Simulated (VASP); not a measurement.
# InP: energy against the displacement of an atom

InP (zinc blende, F-43m, 24.741 Å³/atom and stress up to 0.01 GPa in the relaxed cell, cube axes along x, y and z) under a displacement u of the P atom at (1.457, 1.457, 1.457) Å, one of 2 in the cell, and of all its periodic images, along (1, 1, 1). LDA in VASP (plane waves, PAW), 480 eV, 10×10×10 Γ-centred mesh, Gaussian smearing 0.05 eV; the cell and the other atoms are held.

Here u stands for displacement and y for E less E0.

```csv
displacement (Å),E less E0 (meV/cell)
-0.070,21.9
-0.040,6.9
-0.020,1.7
0.000,0.0
0.020,1.6
0.040,6.3
0.070,18.5
0.180,?
```

Fit y of the 7 rows that show it with a parabola. Least squares gives y = 0.00 - 19.13·u + 4122.2·u². Residuals (row less fit): 0.36, -0.46, -0.33, 0.00, 0.33, 0.47, -0.36; standard error 0.48 (degrees of freedom: 4). Twice the quadratic coefficient is the force constant of this zone-centre displacement, 8.2 ± 0.2 eV/Å².

Question: Estimate the missing y (u = 0.180); what did the run itself give?

Answer: y = 0.00 - 19.13 × 0.18 + 4122.2 × 0.18² = 130.12 meV/cell. The calculation gives 106.9 meV/cell, 23.22 meV/cell below the prediction (21.7 % of the range of y in the table). The row lies outside the fitted rows, so this is an extrapolation. From the scatter of the fitted rows alone, a prediction at this place has a standard error of 2.98 meV/cell, so the miss is 7.8 times that.

A polynomial of degree 3 through the 12 other runs of the series gives 105.4 there, so most of the miss is curvature that the fit leaves out. Rows are the converged runs of the series near zero and its far end, less any whose ions stayed unrelaxed beside relaxed ones; series whose fitted rows scatter by over a few per cent of the range, as at a crossing or softening among them, aren't shown in this form. Most that stay on the fit to the last digits aren't either.
